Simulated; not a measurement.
**How the formation enthalpy of chalcopyrite LiInTe₂ moves with the method**

No measured value is used here.

```json
[
 {"level (code)": "LDA", "value (eV/atom)": "-0.588"},
 {"level (code)": "PBE", "value (eV/atom)": "-0.636"},
 {"level (code)": "PBEsol", "value (eV/atom)": "(withheld)"},
 {"level (code)": "revPBE", "value (eV/atom)": "(withheld)"},
 {"level (code)": "PBE-D4", "value (eV/atom)": "(withheld)"},
 {"level (code)": "rVV10", "value (eV/atom)": "-0.599"},
 {"level (code)": "r²SCAN-D4", "value (eV/atom)": "-0.766"},
 {"level (code)": "r²SCAN+rVV10", "value (eV/atom)": "-0.745"},
 {"level (code)": "HSE06", "value (eV/atom)": "-0.770"}
]
```

Q: Fill in the missing entries.

A: 
- PBEsol, value (eV/atom): -0.579
- revPBE, value (eV/atom): -0.661
- PBE-D4, value (eV/atom): -0.563

Density-functional levels without +SOC have no spin–orbit coupling, which shifts binding energies of heavy elements. revPBE: the cell is over a tenth larger than the published one: the level's own overestimate first of all, though another phase or state, or a fault of the published cell, is possible. revPBE: an element that serves as reference has a cell well above its measured volume. Each level is taken at its own relaxed cell. Cutoffs and k meshes differ between the levels. The program's density-functional and Hartree–Fock values are scalar-relativistic unless marked +SOC, with PAW data made under PBE.
